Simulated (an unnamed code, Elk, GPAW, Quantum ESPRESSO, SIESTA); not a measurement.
One structure in several programs: AlInSb2 (P-4m2, 4 atoms in the cell)

Self-consistent single point.

```yaml
crystal:
  lattice:
    - [4.42055, 0.00000, 0.00000]
    - [0.00000, 4.42055, 0.00000]
    - [0.00000, 0.00000, 6.22819]
  atoms:
    - { symbol: Al, position: [0.00000, 0.00000, 0.00000] }
    - { symbol: In, position: [0.50000, 0.50000, 0.50000] }
    - { symbol: Sb, position: [0.00000, 0.50000, 0.23337] }
    - { symbol: Sb, position: [0.50000, 0.00000, 0.76663] }
```

Shared settings, as the unnamed code writes them: kpoints.mp_grid.grid = 6 6 5; scf.occupations.method = fermi_dirac; scf.occupations.width = 0.02 eV. Potentials and cutoffs stand in the table.

```
code                                                                                                                                      model  pressure (GPa)  largest force (eV/Å)  gap on the mesh (eV)       cutoff
----------------  -----------------------------------------------------------------------------------------------------------------------------  --------------  --------------------  --------------------  -----------
SIESTA            GGA PBEsol, numerical atomic orbitals DZP, PseudoDojo PBEsol standard norm-conserving potentials (rewritten from UPF to PSML)            2.70                 0.079                 0.880  grid 300 Ry
unnamed                                                                                                         PBEsol, PAW files made with PBE            2.22                 0.026                 0.773      default
GPAW                                                                                      PBEsol, GPAW PAW datasets PBEsol (made by gpaw-setup)            1.85                 0.013                 0.780       550 eV
Quantum ESPRESSO                                                          PBEsol, PseudoDojo standard norm-conserving (PBESOL) pseudopotentials            2.19                 0.034                 0.762        80 Ry
Elk                                                             PBEsol, all-electron FP-LAPW, Elk's shipped species files, default APW+lo basis               –                     –                 0.760      default
```

A dash marks a value that a program does not give, or that is left out as unsure.

Gaps are read on the mesh. Both meshes used here contain Γ, where the unnamed code's run on the base mesh has both band edges, and the gaps hardly change between the two meshes. The largest force depends far more on the mesh.

On the unnamed code's run: spin-orbit coupling is off.

The spread over the programs that give each value: pressure within 0.85 GPa; largest force within 0.066 eV/Å; gap on the mesh within 0.120 eV.

SIESTA uses small atom-centred bases, whose incompleteness enters pressures, forces and empty levels differently from a plane-wave cutoff. Elk treats all electrons, but the usual bases taken here (sphere radii, linearisation, local orbitals, empty states) were not tested for convergence, so the values are no reference for the others. The unnamed code's pressure is given at a fixed set of plane waves, as the other plane-wave codes print theirs.

On the base mesh (4 4 3) the same programs gave: the unnamed code pressure 2.25 GPa, largest force 0.060 eV/Å, gap on the mesh 0.768 eV; Quantum ESPRESSO pressure 2.22 GPa, gap on the mesh 0.757 eV; GPAW pressure 1.88 GPa, gap on the mesh 0.775 eV; Elk gap on the mesh 0.755 eV; SIESTA pressure 2.73 GPa, gap on the mesh 0.874 eV.

The starting cell comes from a database of computed structures (which also holds hypothetical and non-ambient phases and stackings), without a prior relaxation at this level. Its lattice was rescaled by a random factor within 2.5 % of one.

Left out of this page: CP2K (on another mesh).

Keys are those of the unnamed code.
